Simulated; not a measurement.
Here is the system:

Host crystal: monolayer 1H MoS2, with a band gap (PBE, scalar-relativistic without spin-orbit coupling).

End structure of H2O on monolayer 1H MoS2, one in a 3x3 cell, started at the site 'hollow S-S-S':

```yaml
crystal:
  lattice:
    - [9.55396, 0.00000, 0.00000]
    - [-4.77698, 8.27397, 0.00000]
    - [0.00000, 0.00000, 22.50000]
  atoms:
    - { symbol: Mo, position: [0.11080, 0.22223, 0.50006] }
    - { symbol: Mo, position: [0.11107, 0.55548, 0.50002] }
    - { symbol: Mo, position: [0.11086, 0.88856, 0.50003] }
    - { symbol: Mo, position: [0.44464, 0.22229, 0.49998] }
    - { symbol: Mo, position: [0.44444, 0.55556, 0.50000] }
    - { symbol: Mo, position: [0.44442, 0.88886, 0.50001] }
    - { symbol: Mo, position: [0.77777, 0.22213, 0.49995] }
    - { symbol: Mo, position: [0.77774, 0.55548, 0.49990] }
    - { symbol: Mo, position: [0.77781, 0.88896, 0.50003] }
    - { symbol: S, position: [0.22234, 0.11114, 0.56936] }
    - { symbol: S, position: [0.22224, 0.44455, 0.56949] }
    - { symbol: S, position: [0.22221, 0.77762, 0.56949] }
    - { symbol: S, position: [0.55570, 0.11111, 0.56945] }
    - { symbol: S, position: [0.55569, 0.44454, 0.56944] }
    - { symbol: S, position: [0.55553, 0.77775, 0.56950] }
    - { symbol: S, position: [0.88859, 0.11112, 0.56953] }
    - { symbol: S, position: [0.88877, 0.44435, 0.56944] }
    - { symbol: S, position: [0.88851, 0.77733, 0.56943] }
    - { symbol: S, position: [0.22212, 0.11107, 0.43066] }
    - { symbol: S, position: [0.22216, 0.44441, 0.43055] }
    - { symbol: S, position: [0.22217, 0.77766, 0.43056] }
    - { symbol: S, position: [0.55551, 0.11101, 0.43050] }
    - { symbol: S, position: [0.55544, 0.44440, 0.43048] }
    - { symbol: S, position: [0.55552, 0.77776, 0.43054] }
    - { symbol: S, position: [0.88886, 0.11108, 0.43050] }
    - { symbol: S, position: [0.88898, 0.44439, 0.43048] }
    - { symbol: S, position: [0.88882, 0.77776, 0.43052] }
    - { symbol: O, position: [0.02779, 0.02703, 0.71290] }
    - { symbol: H, position: [0.11663, 0.05350, 0.68570] }
    - { symbol: H, position: [0.00638, 0.92599, 0.73090] }
```

Set-up: 30 atoms; mesh 2x2x1; 0.01 eV smearing; dipole correction on; 1 atoms held, the rest relaxed; no symmetry held; no spin, no spin-orbit, no U, no dispersion correction. At the end no host atom lies within bonding distance. In PBE it is, or lies within 0.03 eV of, the lowest of the starts that converged.

A negative adsorption energy means that the adsorbate is more stable on the surface than in its reference.

**Question.** What change of the step from the bottom to the top vacuum level, against the clean slab does the program with PBE give?

**Answer.** 0.16 eV

**Question.** What adsorption energy against H2O(g) does PBE give?

**Answer.** -0.043 eV
